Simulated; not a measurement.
Base system: CsPbBr3 in the cubic perovskite structure (space group Pm-3m, No. 221; a = 5.872 Å).

Levels (PAW): PBEsol (420 eV, no spin-orbit coupling); HSE06 (420 eV, no spin-orbit coupling).

The geometry is relaxed with PBEsol.

| Item | Value |
|---|---|
| PBEsol lowest conduction level above the VBM at special points | R 1.43 eV; M 2.00 eV; X 2.50 eV; Γ 2.88 eV |

Problem. What does HSE06 give at this geometry for the lowest conduction level above the VBM at special points?

Solution. The lowest conduction level above the VBM at special points goes from R 1.43 eV; M 2.00 eV; X 2.50 eV; Γ 2.88 eV to R 2.11 eV; M 2.68 eV; X 3.20 eV; Γ 3.65 eV.

Single points use the geometry relaxed with PBEsol. The hybrid gap comes from the SCF mesh plus the semilocal run's edge points and a few special points and is an upper bound. The levels and masses belong to the bands next to the band gap. Whether these cells are dynamically stable was not tested. Many cubic perovskites are stable only at high temperature; tilts and polar distortions were not tested. This is not the structure that CsPbBr3 has at room temperature and ambient pressure.
